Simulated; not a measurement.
A thermal frame of MoSi2 (C11b type), cell Si36Mo18, with the crystal as the starting point, held near 4 GPa [in the run: it stayed crystalline; mean temperature 299 K (target 300 K); density 6.27 g/cm³], from MD with PBE at 300 K. All values below come from PBE (plane waves, PAW).

```json
{
 "plane_wave_cutoff": "420 eV",
 "k-points": "2x2x2 mesh shifted by half a step",
 "Fermi-Dirac width": "0.086 eV",
 "spin": "not polarised; no spin-orbit coupling"
}
```

A check of the k-sampling: on the last frame of the same run a denser mesh moved the PBE forces by 0.048 eV/Å rms, the static pressure by 0.12 GPa and the free energy by 3 meV/atom.

```
CELL_PARAMETERS angstrom
      9.61414     0.00000     0.00000
      0.00000     9.62301     0.00000
      0.00000     0.00000     7.83459
ATOMIC_POSITIONS crystal
  Si 0.17676 0.14787 0.20426
  Si 0.00293 0.98088 0.35044
  Si 0.00444 0.98344 0.69145
  Si 0.17254 0.15297 0.86617
  Mo 0.00591 0.98723 0.02459
  Mo 0.16466 0.15191 0.51295
  Si 0.17618 0.49545 0.19795
  Si 0.00342 0.31162 0.35913
  Si 0.00537 0.31635 0.68307
  Si 0.16946 0.47605 0.86091
  Mo 0.00234 0.31574 0.02859
  Mo 0.16496 0.48623 0.52086
  Si 0.16745 0.81890 0.18284
  Si 0.00773 0.65576 0.35692
  Si 0.00120 0.65829 0.68233
  Si 0.17305 0.82398 0.85351
  Mo 0.00931 0.64731 0.01978
  Mo 0.17241 0.81931 0.51321
  Si 0.51360 0.15726 0.19157
  Si 0.33833 0.98598 0.35632
  Si 0.33416 0.99024 0.68892
  Si 0.50474 0.15497 0.86566
  Mo 0.34155 0.99114 0.01841
  Mo 0.49797 0.15578 0.52403
  Si 0.50708 0.47948 0.18480
  Si 0.33966 0.31782 0.35689
  Si 0.33322 0.32445 0.69758
  Si 0.50295 0.49363 0.85669
  Mo 0.33541 0.31412 0.02070
  Mo 0.49399 0.48284 0.52085
  Si 0.50144 0.81528 0.18162
  Si 0.34257 0.65729 0.35013
  Si 0.33721 0.65637 0.69241
  Si 0.50073 0.82111 0.85924
  Mo 0.33523 0.64895 0.02979
  Mo 0.49840 0.82442 0.52576
  Si 0.82691 0.14619 0.17920
  Si 0.66717 0.98340 0.35546
  Si 0.67052 0.98723 0.68531
  Si 0.84748 0.15159 0.85253
  Mo 0.66694 0.99235 0.02368
  Mo 0.83114 0.14620 0.52024
  Si 0.84303 0.49093 0.18643
  Si 0.67750 0.32631 0.36252
  Si 0.67229 0.31245 0.68108
  Si 0.83859 0.48211 0.86617
  Mo 0.67226 0.32072 0.02665
  Mo 0.82218 0.49213 0.52445
  Si 0.83544 0.81702 0.17531
  Si 0.66463 0.64592 0.35064
  Si 0.66476 0.64614 0.68070
  Si 0.83601 0.81151 0.84715
  Mo 0.66838 0.65354 0.02546
  Mo 0.83935 0.82137 0.51833
```

Q: Give the forces on all atoms (eV/Å), the static pressure (no kinetic part).

A: 
```
atom              Fx Fy Fz
----  --------------------
Si1    -0.506 0.442 -1.916
Si2     -0.199 0.422 0.492
Si3    -0.041 0.144 -0.782
Si4    -0.326 0.003 -0.403
Mo5   -0.239 -0.759 -0.754
Mo6     0.660 -0.293 2.048
Si7   -0.507 -1.158 -0.647
Si8    -0.302 0.544 -0.359
Si9     -0.310 0.306 0.098
Si10    -0.307 0.656 0.002
Mo11    0.129 0.321 -0.608
Mo12    0.343 -0.089 0.609
Si13    0.355 0.129 -0.024
Si14   -0.588 -0.248 0.009
Si15    0.409 -0.704 0.147
Si16   -0.070 -0.382 0.426
Mo17   -0.897 0.994 -0.048
Mo18    -0.179 0.150 1.151
Si19   -0.734 -0.180 0.114
Si20     0.177 0.022 0.006
Si21    0.290 0.127 -0.349
Si22   -0.032 0.171 -0.923
Mo23   -1.014 -1.174 0.728
Mo24   0.635 -0.368 -0.032
Si25    -0.491 0.095 0.107
Si26    -0.471 0.060 0.172
Si27   0.322 -0.552 -1.071
Si28   -0.018 -0.925 0.170
Mo29     0.207 1.138 0.833
Mo30     0.852 0.941 0.354
Si31     0.205 0.719 0.403
Si32   -0.306 -0.311 1.093
Si33  -0.462 -0.360 -0.696
Si34    0.284 0.157 -0.213
Mo35    0.451 0.640 -1.418
Mo36   0.875 -1.022 -0.389
Si37     0.918 0.627 0.870
Si38    -0.091 0.026 0.182
Si39   -0.291 -0.064 0.207
Si40    -0.787 0.133 0.351
Mo41   0.595 -1.637 -0.643
Mo42     1.009 0.859 0.155
Si43   -0.186 -0.473 0.397
Si44  -0.624 -0.659 -0.574
Si45    -0.457 0.372 0.832
Si46   -0.073 0.020 -0.840
Mo47   -0.201 0.208 -0.681
Mo48   2.501 -0.864 -0.200
Si49     0.113 0.233 0.590
Si50     0.116 0.706 0.631
Si51    -0.061 0.778 0.378
Si52    -0.149 0.515 0.785
Mo53    0.080 0.072 -0.920
Mo54   -0.607 -0.508 0.151
```
static pressure (no kinetic part): 3.63 GPa
